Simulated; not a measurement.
Model: Si(100) 2x1 dimer surface, one row of 4 dimers, 5 layers, bottom layer H-capped and fixed, every top atom capped by H; cell 7.7 x 15.3 Å; two neighbouring H replaced by OH; about 5 Å thick over the host's atoms, 24 atoms held; the lower dihydride is canted and the layers over it are shifted sideways by a few tenths of an Å, alike in all states. Calculation: PBE-D3(BJ) (plane waves to 420 eV, PAW). Sampling: 2x1x1 k points. The slab states were run without spin polarisation. No spin-orbit coupling. No Hubbard U. Results hold for this slab, coverage and mesh. No zero-point or entropy terms are included. Each state was relaxed from one prepared geometry.

End state of this step: H2O attacks the fragment of WCl6 (twice exchanged) and HCl forms. Atoms near the product:

```
atom     x (Å)   y (Å)   z (Å)
------  ------  ------  ------
H(60)    1.098  12.180   9.012
H(61)   -3.007  12.196   9.012
O(62)   -3.567   8.251   9.218
O(64)    1.560   8.376   9.163
W(a0)    2.805   8.343  10.613
Cl(a2)   4.474   8.131  12.209
Cl(a3)   2.899  10.633  10.825
Cl(a4)   2.560   6.006  10.746
Cl(a6)  -0.897  10.365  10.363
O(c0)    1.282   8.444  11.814
H(c1)   -0.031   9.620  11.012
H(c2)    0.763   7.653  12.038
```

What energy does it take to move HCl into the gas, one a cell, with the surface relaxed behind it, and what are its closest contacts before it leaves?

0.30 eV. Its closest contacts to the rest of the cell: H(c1)...O(c0) 1.94 Å, H(c1)...H(c2) 2.36 Å, H(c1)...O(64) 2.74 Å.
